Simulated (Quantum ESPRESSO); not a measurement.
Input and output of a self-consistent single point for ZnS (P6_3mc, 20 atoms in the cell) (Quantum ESPRESSO).

Level of theory: PBE, GBRV 1.5 ultrasoft (PBE) pseudopotentials (plane waves; Quantum ESPRESSO 7.5).

```xyz
20
Lattice="3.7319 0.0000 0.0000 -1.8660 3.2320 0.0000 0.0000 0.0000 30.5258" Properties=species:S:1:pos:R:3 pbc="T T T"
Zn     1.8660     1.0773     6.1052
Zn     0.0000     2.1546    21.3680
Zn     0.0000     0.0000    24.4206
Zn     0.0000     0.0000     9.1577
Zn     1.8660     1.0773    27.4732
Zn     0.0000     2.1546    12.2103
Zn     0.0000     2.1546     3.0556
Zn     1.8660     1.0773    18.3185
Zn     0.0000     0.0000     0.0031
Zn     0.0000     0.0000    15.2659
S      1.8660     1.0773     8.3915
S      0.0000     2.1546    23.6544
S      0.0000     0.0000     2.2894
S      0.0000     0.0000    17.5523
S      1.8660     1.0773    20.6049
S      0.0000     2.1546     5.3420
S      0.0000     0.0000    26.7070
S      0.0000     0.0000    11.4441
S      0.0000     2.1546    14.5028
S      1.8660     1.0773    29.7657
```

Reference input (self-consistent single point, DFT, PBE, plane waves, GBRV 1.5 ultrasoft (PBE) pseudopotentials): ecutwfc = 50 Ry; ecutrho = 250 Ry; occupations = fixed; potentials = {Zn: zn_pbe_v1.uspp.F.UPF, S: s_pbe_v1.4.uspp.F.UPF}; K_POINTS = automatic 4 4 1 0 0 0; nbnd = 136; conv_thr = 1e-10 Ry; mixing_beta = 0.4. This run's input differs from it in these lines:

```diff
@@ -14,4 +14,4 @@
    ntyp = 2
-   ecutwfc = 50
-   ecutrho = 250
+   ecutwfc = 25
+   ecutrho = 125
    occupations = 'fixed'
```

Output, abridged:

```
     Self-consistent Calculation

     iteration #  1     ecut=    25.00 Ry     beta= 0.40

     Threshold (ethr) on eigenvalues was too large:
     Diagonalizing with lowered threshold

     total energy              =   -4853.04987301 Ry
     estimated scf accuracy    <       1.92257013 Ry

     iteration #  2     ecut=    25.00 Ry     beta= 0.40

     total energy              =   -4853.56533642 Ry
     estimated scf accuracy    <       0.19176793 Ry

     iteration #  3     ecut=    25.00 Ry     beta= 0.40

     total energy              =   -4853.58599257 Ry
     estimated scf accuracy    <       0.02902662 Ry

   [... 8 blocks of this kind left out ...]

     iteration # 12     ecut=    25.00 Ry     beta= 0.40

     total energy              =   -4853.58984247 Ry
     estimated scf accuracy    <          6.8E-10 Ry

     iteration # 13     ecut=    25.00 Ry     beta= 0.40
     End of self-consistent calculation

     highest occupied, lowest unoccupied level (ev):     7.6773   10.2310

!    total energy              =   -4853.58984248 Ry
     estimated scf accuracy    <          3.2E-11 Ry

     convergence has been achieved in  13 iterations

     Forces acting on atoms (cartesian axes, Ry/au):

     atom    1 type  1   force =    -0.00000000    0.00000000    0.00054296
     atom    2 type  1   force =    -0.00000000   -0.00000000    0.00054296
     atom    3 type  1   force =     0.00000000   -0.00000000    0.00015396
     atom    4 type  1   force =     0.00000000   -0.00000000    0.00015396
     atom    5 type  1   force =     0.00000000    0.00000000    0.00149716
     atom    6 type  1   force =     0.00000000    0.00000000    0.00149716
   [... lines left out ...]

     Total force =     0.004010     Total SCF correction =     0.000023

          total   stress  (Ry/bohr**3)                   (kbar)     P=    -1348.53
  -0.00912269   0.00000000   0.00000000        -1341.99        0.00        0.00
   0.00000000  -0.00912269   0.00000000            0.00    -1341.99        0.00
   0.00000000   0.00000000  -0.00925593            0.00        0.00    -1361.59

   JOB DONE.
```

The run converged in 13 iterations. Against the reference run the free energy rises by 2.76 eV/atom, the pressure goes from 7.74 to -134.9 GPa, the largest force hardly changes (0.039 to 0.040 eV/Å) and the gap on the mesh goes from 2.418 to 2.554 eV.

The starting cell comes from a database of computed structures (which also holds hypothetical and non-ambient phases and stackings), without a prior relaxation at this level. Its lattice was rescaled by a random factor within 2.5 % of one. At the lowered cutoff the pressure carries the error of an incomplete plane-wave basis.

Cost on one core of a shared machine: roughly 80 s.
